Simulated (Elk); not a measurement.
Band structure of CsCo2As2 (I4/mmm, 5 atoms in the cell).

```
CELL_PARAMETERS angstrom
     -1.90055     1.90055     7.53960
      1.90055    -1.90055     7.53960
      1.90055     1.90055    -7.53960
ATOMIC_POSITIONS crystal
  Cs 0.00000 0.00000 0.00000
  Co 0.75000 0.25000 0.50000
  Co 0.25000 0.75000 0.50000
  As 0.33601 0.33601 0.00000
  As 0.66399 0.66399 0.00000
```

Level of theory: Elk 10.2.4 with PBEsol, all-electron FP-LAPW, Elk's shipped species files, APW+lo basis with extra local orbitals.

Settings: xctype = 22; rgkmax = 8; stype = 0; swidth = 0.00499791 Ha; ngridk = 6 6 6; gmaxvr = 14 1/bohr; nxlo = 2; lorbcnd = true; rmtscf = 0.85; lmaxi = 2.

The starting cell comes from a database of computed structures (which also holds hypothetical and non-ambient phases and stackings), without a prior relaxation at this level. Its lattice was rescaled by a random factor within 2.5 % of one. Spin polarisation is off, so a magnetic state, if there is one, cannot be reached. Values depend on the basis (sphere radii, cutoffs, local orbitals), which need not be converged.

Levels in eV from the Fermi level, bands 37 to 44:
```csv
point,37,38,39,40,41,42,43,44
Γ,-0.89,-0.44,-0.44,-0.28,1.47,1.89,2.39,2.68
X,-2.14,-1.25,-1.09,-1.09,-0.99,0.08,0.18,2.37
Y,-2.04,-1.29,-1.09,-1.03,-0.97,0.10,0.18,2.44
S,-1.68,-1.37,-1.35,0.71,0.97,1.54,1.94,2.46
Z,-0.67,-0.38,-0.38,-0.34,-0.28,2.01,2.38,2.38
S1,-1.68,-1.37,-1.35,0.71,0.97,1.54,1.94,2.46
N,-1.70,-1.40,-1.32,0.60,0.95,1.65,1.82,2.57
P,-2.16,-1.13,-1.13,-1.09,-1.09,0.14,0.14,2.45
Y1,-2.04,-1.29,-1.09,-1.03,-0.97,0.10,0.18,2.44
```

Bands cross the Fermi level along this path, so the cell is metallic at this level.
